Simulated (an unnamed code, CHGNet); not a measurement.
For PbI2 (R-3m, No. 166), the machine-learned potential CHGNet 0.3.0 (trained on PBE and PBE+U data) gives:

| Item | Value |
|---|---|
| lattice parameter a | 4.648 Å |
| c axis length | 23.791 Å |

Task: What does PBE-D4 in the unnamed code (plane waves, PAW) give for the same quantities?

Result: 
- lattice constant a: 4.544 Å (falls by 2.2 %)
- lattice parameter c: 21.116 Å (decreases by 11 %)

Changes are worked out from the printed values.

Unless a cell is named, each level is at its own relaxed cell (CHGNet 0.3.0 49.46, PBE-D4 41.96 Å³/atom).

Levels without +SOC leave out spin–orbit coupling, which shifts energies and cells of such heavy elements.

The unnamed code's density-functional and Hartree–Fock values are scalar-relativistic unless marked +SOC, with PAW data made under PBE.

The unnamed code is a first-principles code.
